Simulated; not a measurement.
System: SiO2 (C2/c, No. 15). Method: PBEsol (PAW).

Run with plane-wave cutoff 500 eV, 8×8×6 k mesh (along the axes of the cell as run), gaussian smearing 0.02 eV, scalar-relativistic PAW data made under PBE.

Cell (relaxed at this level):

```
CELL_PARAMETERS angstrom
      3.58814    -6.21992    -0.00243
      3.58814     6.21992    -0.00243
     -3.53200     0.00000     6.22634
ATOMIC_POSITIONS crystal
  Si 0.87544 0.69217 0.04116
  Si 0.12456 0.30783 0.95884
  Si 0.30783 0.12456 0.45884
  Si 0.69217 0.87544 0.54116
  Si 0.82337 0.54047 0.57249
  Si 0.17663 0.45953 0.42751
  Si 0.45953 0.17663 0.92751
  Si 0.54047 0.82337 0.07249
  O  0.24726 0.17001 0.97763
  O  0.75274 0.82999 0.02237
  O  0.82999 0.75274 0.52237
  O  0.17001 0.24726 0.47763
  O  0.91250 0.61897 0.82824
  O  0.08750 0.38103 0.17176
  O  0.38103 0.08750 0.67176
  O  0.61897 0.91250 0.32824
  O  0.50000 0.00000 0.00000
  O  0.00000 0.50000 0.50000
  O  0.86583 0.13417 0.75000
  O  0.13417 0.86583 0.25000
  O  0.29747 0.54964 0.93804
  O  0.70253 0.45036 0.06196
  O  0.45036 0.70253 0.56196
  O  0.54964 0.29747 0.43804
```

Question: Predict the band gap.

Answer: 
- band gap = 5.59 eV (on the SCF k mesh)

Note: the relaxation could not lower the start's symmetry, so the cell can be a saddle point above a distorted one.

Computed values are for the static lattice.
